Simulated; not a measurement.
Given:

End structure of H on the unreconstructed (001) surface of TiAl3 (top plane 2 Al), one in a 2x2 cell, started at the site 'bridge Al-Al (span 2.7 Å)':

```yaml
crystal:
  lattice:
    - [7.69238, 0.00000, 0.00000]
    - [0.00000, 7.69238, 0.00000]
    - [0.00000, 0.00000, 28.00000]
  atoms:
    - { symbol: Al, position: [0.25000, 0.00000, 0.34996] }
    - { symbol: Al, position: [0.25000, 0.50000, 0.34996] }
    - { symbol: Al, position: [0.75000, 0.00000, 0.34996] }
    - { symbol: Al, position: [0.75000, 0.50000, 0.34996] }
    - { symbol: Al, position: [0.00000, 0.25000, 0.34996] }
    - { symbol: Al, position: [0.00000, 0.75000, 0.34996] }
    - { symbol: Al, position: [0.50000, 0.25000, 0.34996] }
    - { symbol: Al, position: [0.50000, 0.75000, 0.34996] }
    - { symbol: Al, position: [0.00000, 0.00000, 0.42513] }
    - { symbol: Al, position: [0.00000, 0.50000, 0.42513] }
    - { symbol: Al, position: [0.50000, 0.00000, 0.42513] }
    - { symbol: Al, position: [0.50000, 0.50000, 0.42513] }
    - { symbol: Ti, position: [0.25000, 0.25000, 0.42282] }
    - { symbol: Ti, position: [0.25000, 0.75000, 0.42282] }
    - { symbol: Ti, position: [0.75000, 0.25000, 0.42282] }
    - { symbol: Ti, position: [0.75000, 0.75000, 0.42282] }
    - { symbol: Al, position: [0.00048, 0.24976, 0.50031] }
    - { symbol: Al, position: [0.99980, 0.74996, 0.49986] }
    - { symbol: Al, position: [0.49952, 0.24960, 0.50013] }
    - { symbol: Al, position: [0.49960, 0.74999, 0.50000] }
    - { symbol: Al, position: [0.24976, 0.00048, 0.50031] }
    - { symbol: Al, position: [0.24960, 0.49952, 0.50013] }
    - { symbol: Al, position: [0.74996, 0.99980, 0.49986] }
    - { symbol: Al, position: [0.74999, 0.49960, 0.50000] }
    - { symbol: Al, position: [0.24945, 0.24945, 0.57722] }
    - { symbol: Al, position: [0.24919, 0.74734, 0.57482] }
    - { symbol: Al, position: [0.74734, 0.24919, 0.57482] }
    - { symbol: Al, position: [0.74917, 0.74917, 0.57469] }
    - { symbol: Ti, position: [0.99847, 0.99847, 0.57653] }
    - { symbol: Ti, position: [0.00082, 0.49688, 0.57845] }
    - { symbol: Ti, position: [0.49688, 0.00082, 0.57845] }
    - { symbol: Ti, position: [0.50120, 0.50120, 0.57584] }
    - { symbol: Al, position: [0.24231, 0.99484, 0.65175] }
    - { symbol: Al, position: [0.25481, 0.50180, 0.65065] }
    - { symbol: Al, position: [0.74760, 0.99781, 0.64923] }
    - { symbol: Al, position: [0.74958, 0.50071, 0.64971] }
    - { symbol: Al, position: [0.99484, 0.24231, 0.65175] }
    - { symbol: Al, position: [0.99781, 0.74760, 0.64923] }
    - { symbol: Al, position: [0.50180, 0.25481, 0.65065] }
    - { symbol: Al, position: [0.50071, 0.74958, 0.64971] }
    - { symbol: H, position: [0.13335, 0.13335, 0.69375] }
```

Slab: 41 atoms, 8.5 Å thick at the start under the adsorbate (thin: gaps and levels are the slab's own); k 4x4x1, smearing 0.1 eV, dipole-corrected; single point; on the structure that PBE left; no spin, no spin-orbit, no U, no dispersion correction.

Negative values mean binding.

Question: Give the adsorption energy against ½ H2(g) at the same level at the level the program with r2SCAN, at the PBE geometry.

Answer: 0.017 eV

Question: Predict the change, from the same slab when clean, of the top vacuum level less the bottom one from r2SCAN, at the PBE geometry.

Answer: 0.037 eV

Question: Predict the work function of the top face from r2SCAN, at the PBE geometry.

Answer: 4.31 eV

Question: Give the change of the work function at the level r2SCAN, at the PBE geometry.

Answer: 0.030 eV
